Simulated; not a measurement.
The reference is an 8-atom supercell of ZrN in the rock salt structure (space group Fm-3m, No. 225; a = 4.586 Å) at its relaxed geometry.

All numbers come from Kohn–Sham DFT with the r2SCAN functional, run with PAW and 500 eV plane waves, no spin-orbit coupling, earlier PAW set.

Base values:

```
Quantity   Result
--------  -------
Pressure  0.0 GPa
```

The change: a neutral Zr interstitial (started 1.79 Å from the nearest host atom), atoms relaxed at fixed cell, starting from a slightly rattled geometry.

Q: What does the calculation give for the final site of the added atom and pressure after the change?

A: The final site of the added atom amounts to 4 N at 1.98 Å (tetrahedral); the pressure goes from zero to 82.2 GPa.

The cell is small, so the values are those of an ordered compound at a high defect concentration; dilute-limit values will differ. The final runs are not spin-polarised. An odd electron count without spin: ZrN. The defect cell is not spin-polarised.
